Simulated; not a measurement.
A structure of wurtzite AlN, (0001) cell, strained to GaN (held in plane at the lattice of GaN) off equilibrium:

```
CELL_PARAMETERS angstrom
      3.21814     0.00000     0.00000
     -1.60907     2.78699     0.00000
      0.00000     0.00000     4.92244
ATOMIC_POSITIONS crystal
  Al 0.33333 0.66667 0.00000
  N  0.33333 0.66667 0.37600
  Al 0.66667 0.33333 0.50000
  N  0.66667 0.33333 0.87600
```

Method: PBE (plane waves to 420 eV, PAW). Spin–orbit coupling is left out. Its k-point mesh 12×12×6, Fermi–Dirac width 0.01 eV.

What forces act on the atoms (eV/Å, in the order given), and what is the pressure?


```json
[
 {"atom": "Al1", "Fx": "0.000", "Fy": "0.000", "Fz": "-0.900"},
 {"atom": "N2", "Fx": "0.000", "Fy": "0.000", "Fz": "0.900"},
 {"atom": "Al3", "Fx": "0.000", "Fy": "0.000", "Fz": "-0.900"},
 {"atom": "N4", "Fx": "0.000", "Fy": "0.000", "Fz": "0.900"}
]
```

Pressure: -5.69 GPa.
